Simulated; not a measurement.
Consider the energy of one form of Rh over another. The value is E(A) − E(B), in meV per atom.

A: Rh (diamond, Fd-3m), 2 atoms in the cell; this is a structure built by hand that this text hasn't matched to a measured one; spin state with PBE: no moments, k-point mesh 18×18×18 on the run's own vectors.
```
CELL_PARAMETERS angstrom
      0.00000     2.75821     2.75821
      2.75821     0.00000     2.75821
      2.75821     2.75821     0.00000
ATOMIC_POSITIONS crystal
  Rh 0.00000 0.00000 0.00000
  Rh 0.25000 0.25000 0.25000
```

B: Rh (fcc, Fm-3m), 1 atom in the cell; spin state with PBE: run without spin, k-point mesh 28×28×28 on the run's own vectors.
```yaml
crystal:
  lattice:
    - [0.00000, 1.91597, 1.91597]
    - [1.91597, 0.00000, 1.91597]
    - [1.91597, 1.91597, 0.00000]
  atoms:
    - { symbol: Rh, position: [0.00000, 0.00000, 0.00000] }
```

All numbers come from an electronic-structure code, plane waves with PAW, the program's default PAW set, cutoff 420 eV, 500 eV for r2SCAN. The structures are at rest with PBE; other levels are single points on them. Neutral cells; Fermi-Dirac smearing of at most 0.10 eV in the solids, energies taken to zero width. The lattices are those relaxed with PBE, so at other levels the solids can be strained, which adds to the spread. A dispersion term (D3(BJ), or D4 for r2SCAN) was computed beside these levels and is taken off wherever the name lacks it. Static lattices, no vibrational contributions. No phonons were computed, so the higher form may be unstable once its symmetry is let go.

**Question.** Predict the value from r2SCAN.

**Answer.** 1124 meV/atom for A less B, so Rh (fcc, Fm-3m) (B) lies lower.

**Question.** List the value at the remaining levels and say how far they part.

**Answer.** 
| Level | value (meV/atom) | less r2SCAN |
|---|---|---|
| PBE | 1110 | -14 |

The levels shown span 14 meV/atom, from PBE (1110) to r2SCAN (1124).
